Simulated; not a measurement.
**Mo: biaxial strain −1.29 %, plane normal [110], relaxed out of plane**

The parent structure is Mo in the bcc (W type) structure (space group Im-3m, No. 229; a = 3.161 Å; relaxed with 0.1 eV smearing). Axes: x, y, z lie along the cube axes.

The change: compressive biaxial strain of 1.29 % in the plane normal to [110], as in epitaxy on a mismatched substrate; the out-of-plane cell vector and the atoms relax.

Computed with PBE/PAW, without spin-orbit coupling. k-mesh 29×29×29 (Γ-centred); smearing 0.1 eV (Fermi–Dirac).

```csv
quantity,base,changed,shift
volume per atom,15.79 Å³,15.57 Å³,-0.22 Å³
space group,Im-3m (No. 229),Fmmm (No. 69),–
shortest interatomic distance,2.738 Å,2.702 Å,-0.0353 Å
energy relative to the base (free energy F),0 meV/atom,+7.3 meV/atom,+7.3 meV/atom
"pressure (mean of the normal stresses, compression positive)",0.0 GPa,3.9 GPa,+3.9 GPa
band gap,zero,zero,–
out-of-plane strain,–,+1.18 %,–
ratio −ε⊥/ε∥,–,0.91,–
```

Whether these cells are dynamically stable was not tested. All final runs are without spin polarisation.
